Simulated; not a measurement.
Start from TiS2 in the CdI2 type structure (space group P-3m1, No. 164; layered, stacked along the Cartesian z axis).

```xyz
3
Lattice="3.2980 0.0000 0.0000 -1.6490 2.8562 0.0000 0.0000 0.0000 5.3401" Properties=species:S:1:pos:R:3 pbc="T T T"
Ti     0.0000     0.0000     0.0000
S      0.0000     1.9041     1.4352
S      1.6490     0.9521     3.9050
```

The values are results of PBEsol-D3(BJ) (plane waves to 420 eV, PAW, without spin-orbit coupling), not measurements.

Base values:

```
Item                   Value
-------------------  -------
Lattice parameter a  3.298 Å
c/a ratio              1.619
```

Modification: full substitution S → Si, then cell and atoms are relaxed.

Tabulated Pauling electronegativity and covalent radius: S 2.58, 1.05 Å; Si 1.90, 1.11 Å.

Task: How does this affect the lattice parameter a?

Result: The lattice parameter a shrinks by 0.516 Å to 2.782 Å.

Task: How does this affect the c/a ratio?

Result: The c/a ratio grows by 0.5925 to 2.212.

No phonon test of stability was made. As relaxed here, TiSi2 is a hypothetical phase, not in the database extracts checked. All final runs are without spin polarisation. TiSi2 changed shape or symmetry markedly on relaxing and may have left the parent's structure type. The D3 term's C6 switches between coordination references near this geometry, which can add small steps to energies.

The program is a code for electronic structure.
